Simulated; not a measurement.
Model: beta-cristobalite SiO2(100) with geminal silanols, 2x2 cell, lowest Si atoms H-capped and held; cell 10.3 x 10.3 Å; in-plane lattice constant set by hand; about 5 Å thick over the host's atoms, 20 atoms held. These are PBE-D3(BJ) (plane waves to 420 eV, PAW) values and carry that method's errors. Sampling: 1x1x1 k points. The slab states were run without spin polarisation. No Hubbard U. Results hold for this slab, coverage and mesh. No zero-point or entropy terms are included. Each state was relaxed from one prepared geometry.

End state of this step: DMZ, bound to one O-H group, takes the H of a neighbouring group, which it binds too. Atoms near the product:

```csv
atom,x (Å),y (Å),z (Å)
Si(0),0.154,0.303,5.752
Si(1),0.134,5.478,5.769
O(38),-1.032,0.699,6.784
H(39),-1.972,0.474,6.583
O(40),1.394,5.246,6.778
H(41),-0.806,2.605,8.474
O(42),-1.134,5.997,6.654
H(43),-2.060,5.699,6.514
O(48),-3.754,5.212,6.626
H(49),-3.834,4.439,7.204
Zn(a0),1.656,6.569,8.009
C(a1),-0.569,3.392,9.199
H(a2),-0.938,4.354,8.827
H(a3),-1.033,3.162,10.165
H(a4),0.519,3.446,9.320
C(a5),1.875,7.986,9.265
H(a6),2.697,8.642,8.949
H(a7),0.947,8.567,9.358
H(a8),2.119,7.588,10.258
```

Problem. What energy does it take to move CH4 into the gas, one a cell, with the surface relaxed behind it, and what are its closest contacts before it leaves?

Solution. 0.15 eV. Its closest contacts to the rest of the cell: H(41)...O(38) 2.56 Å, H(a2)...O(42) 2.73 Å, H(a2)...H(43) 2.90 Å.

Here DMZ is dimethylzinc. The cristobalite slab is an idealised model of a hydroxylated silica surface, not a relaxed bulk phase.
